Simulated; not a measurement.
Input:

Host crystal: wurtzite GaN, with a band gap (PBE, scalar-relativistic without spin-orbit coupling).

End structure of Ti on the 1x1 (10-10) surface of wurtzite GaN (cut with top plane Ga + N), one in a 2x1 cell, started at the site 'bridge Ga-Ga-Ga-N-N-N (span 3.3 Å)':

```yaml
crystal:
  lattice:
    - [6.43695, 0.00000, 0.00000]
    - [0.00000, 5.24310, 0.00000]
    - [0.00000, 0.00000, 28.50000]
  atoms:
    - { symbol: Ga, position: [0.25000, 0.02811, 0.34683] }
    - { symbol: Ga, position: [0.75000, 0.02811, 0.34683] }
    - { symbol: N, position: [0.25000, 0.37330, 0.33765] }
    - { symbol: N, position: [0.75000, 0.37330, 0.33765] }
    - { symbol: Ga, position: [0.00000, 0.49269, 0.36591] }
    - { symbol: Ga, position: [0.50000, 0.49269, 0.36591] }
    - { symbol: N, position: [0.00000, 0.86834, 0.36879] }
    - { symbol: N, position: [0.50000, 0.86834, 0.36879] }
    - { symbol: Ga, position: [0.00000, 0.00004, 0.43656] }
    - { symbol: Ga, position: [0.50000, 0.00004, 0.43656] }
    - { symbol: N, position: [0.00000, 0.37432, 0.43473] }
    - { symbol: N, position: [0.50000, 0.37432, 0.43473] }
    - { symbol: Ga, position: [0.25000, 0.49484, 0.46645] }
    - { symbol: Ga, position: [0.75000, 0.49484, 0.46645] }
    - { symbol: N, position: [0.25000, 0.87236, 0.46737] }
    - { symbol: N, position: [0.75000, 0.87236, 0.46737] }
    - { symbol: Ga, position: [0.25535, 0.99948, 0.53267] }
    - { symbol: Ga, position: [0.74465, 0.99948, 0.53267] }
    - { symbol: N, position: [0.25409, 0.37474, 0.53243] }
    - { symbol: N, position: [0.74591, 0.37474, 0.53243] }
    - { symbol: Ga, position: [0.00000, 0.49988, 0.56329] }
    - { symbol: Ga, position: [0.50000, 0.49318, 0.56781] }
    - { symbol: N, position: [0.00000, 0.87339, 0.56165] }
    - { symbol: N, position: [0.50000, 0.87189, 0.56827] }
    - { symbol: Ga, position: [0.00000, 0.01823, 0.62304] }
    - { symbol: Ga, position: [0.50000, 0.98741, 0.63523] }
    - { symbol: N, position: [0.00000, 0.38097, 0.62653] }
    - { symbol: N, position: [0.50000, 0.36675, 0.63429] }
    - { symbol: Ga, position: [0.24227, 0.44778, 0.67069] }
    - { symbol: Ga, position: [0.75773, 0.44778, 0.67069] }
    - { symbol: N, position: [0.22806, 0.89960, 0.66619] }
    - { symbol: N, position: [0.77194, 0.89960, 0.66619] }
    - { symbol: Ti, position: [0.00000, 0.80538, 0.70435] }
```

Slab: 33 atoms, 9.3 Å thick at the start under the adsorbate (thin: gaps and levels are the slab's own); k 3x4x1, smearing 0.01 eV, dipole-corrected; 16 atoms held, the rest relaxed; held to the start's symmetry, so lower structures may exist; spin-polarised, ending with about 0.2 μB a cell, a value that depends on the mesh; orders that need a larger cell were not tried, no spin-orbit, no U, no dispersion correction. The slab shows no gap over 0.04 eV on its mesh. At the end it is bonded to 3 Ga + 2 N. In PBE it is, or lies within 0.03 eV of, the lowest of the starts that converged.

A negative adsorption energy means that the adsorbate is more stable on the surface than in its reference.

**Question.** What is the computed work function of the top face (unnamed code with PBE)?

**Answer.** 3.11 eV

**Question.** Estimate the change of the step from the bottom to the top vacuum level, against the clean slab that PBE returns for this input.

**Answer.** -1.22 eV

**Question.** Predict the adsorption energy against an atom of hcp Ti from PBE.

**Answer.** 0.65 eV
